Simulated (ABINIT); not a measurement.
**Parameter sweep on K2CuBiI6 (Fm-3m, 10 atoms in the cell)**

```yaml
crystal:
  lattice:
    - [0.00000, 5.92141, 5.92141]
    - [5.92141, 0.00000, 5.92141]
    - [5.92141, 5.92141, 0.00000]
  atoms:
    - { symbol: K, position: [0.75000, 0.75000, 0.75000] }
    - { symbol: K, position: [0.25000, 0.25000, 0.25000] }
    - { symbol: Cu, position: [0.50000, 0.50000, 0.50000] }
    - { symbol: Bi, position: [0.00000, 0.00000, 0.00000] }
    - { symbol: I, position: [0.73934, 0.26066, 0.26066] }
    - { symbol: I, position: [0.26066, 0.73934, 0.73934] }
    - { symbol: I, position: [0.26066, 0.73934, 0.26066] }
    - { symbol: I, position: [0.73934, 0.26066, 0.73934] }
    - { symbol: I, position: [0.26066, 0.26066, 0.73934] }
    - { symbol: I, position: [0.73934, 0.73934, 0.26066] }
```

Base run A: PBEsol, PAW (JTH v2.0 PBE PAW, files made for PBE) run with ABINIT, self-consistent single point.

Its settings: pseudos = [K.GGA_PBE-JTH.xml, Cu.GGA_PBE-JTH.xml, Bi.GGA_PBE-JTH.xml, I.GGA_PBE-JTH.xml]; ecut = 30 Ha; pawecutdg = 60 Ha; pawxcdev = 0; ixc = -116133; occopt = 1; ngkpt = 3 3 3; nshiftk = 1; shiftk = 0 0 0; potentials = JTH v2.0 PBE PAW; nband = 50; kptopt = 1; nstep = 100; tolvrs = 1e-12; diemac = 4.

The starting cell comes from a database of computed structures (which also holds hypothetical and non-ambient phases and stackings), without a prior relaxation at this level. Its lattice was rescaled by a random factor within 2.5 % of one. Spin-orbit coupling is off. In runs A, C and D the potentials were made for another functional (PBE) than the one used. The 3 × 3 × 3 mesh holds Γ but not the zone-boundary points X and L, so the gap on the mesh can lie well above the true gap of each functional.

Runs:
- B: pseudos: [K.GGA_PBE-JTH.xml, Cu.GGA_PBE-JTH.xml, Bi.GGA_PBE-JTH.xml, I.GGA_PBE-JTH.xml] → [K.LDA_PW-JTH.xml, Cu.LDA_PW-JTH.xml, Bi.LDA_PW-JTH.xml, I.LDA_PW-JTH.xml]; ixc: -116133 → 7; potentials: JTH v2.0 PBE PAW → JTH v2.0 LDA PAW [LDA (PW92)]
- C: ixc: -116133 → -106131 [BLYP]
- D: ixc: -116133 → 23 [Wu-Cohen GGA]

```json
[
 {"run": "A", "pressure (GPa)": "-1.15", "largest force (eV/Å)": "0.043", "gap on the mesh (eV)": "0.775"},
 {"run": "B", "pressure (GPa)": "(withheld)", "largest force (eV/Å)": "0.076", "gap on the mesh (eV)": "(withheld)"},
 {"run": "C", "pressure (GPa)": "1.89", "largest force (eV/Å)": "0.040", "gap on the mesh (eV)": "0.850"},
 {"run": "D", "pressure (GPa)": "-1.05", "largest force (eV/Å)": "0.046", "gap on the mesh (eV)": "0.772"}
]
```

**Question.** Some entries are withheld; supply them.

**Answer.** 
- B, pressure (GPa): -2.18
- B, gap on the mesh (eV): 0.761

Left out of this page: 3 runs of the series held back from this collection.
